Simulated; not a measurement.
The starting structures come from a database of crystals and need not be the phases stable at ambient conditions.

Crystal: InSe (R3m, not sure to be the ambient phase, 4 atoms a cell, 29.3 Å³ an atom); planes in its conventional cell.

Method: r2SCAN (plane waves, PAW).

The gap is the functional's own. No spin-orbit coupling. Mid-gap values are interpolated on the energy grid.

```csv
plane,area of the cell (Å²),mid-gap κ (1/Å),largest κ in the gap (1/Å)
(001),14.1,0.06,0.06
(101),33.8,[?],[?]
```

Problem. The slowest decay depends on the direction. Supply the withheld values.

Solution. 
- (101), mid-gap κ (1/Å): 0.10
- (101), largest κ in the gap (1/Å): 0.11
